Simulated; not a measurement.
LiNbO2, pressure series

Consider LiNbO2 (space group P6_3/mmc, No. 194; a = 2.892 Å, c = 10.393 Å).

Cell and atoms are relaxed at each pressure.

All numbers come from PBEsol (PAW; 420 eV plane waves; scalar-relativistic without spin-orbit coupling).

```csv
pressure (GPa),volume per atom (Å³/atom)
-2,9.536
-1,9.471
0,9.410
0.3,9.392
0.7,?
1.5,9.321
3,9.237
5,9.131
7.5,9.007
```

Q: Fit the third-order Birch–Murnaghan form P(V) = (3B₀/2)[(V₀/V)^(7/3) − (V₀/V)^(5/3)]·[1 + (3/4)(B₀′ − 4)((V₀/V)^(2/3) − 1)] (squares taken in P) to the rows shown and predict the withheld row.

A: Least squares on the printed values gives V₀ = 9.410 Å³/atom, B₀ = 155 GPa, B₀′ = 4.6; this predicts 9.368 Å³/atom, and the run gives 9.369 Å³/atom, in agreement.

Load acts through the strain it causes; cell and atoms are relaxed under it. No phonon test of stability was made. Competing high-pressure phases were not computed.
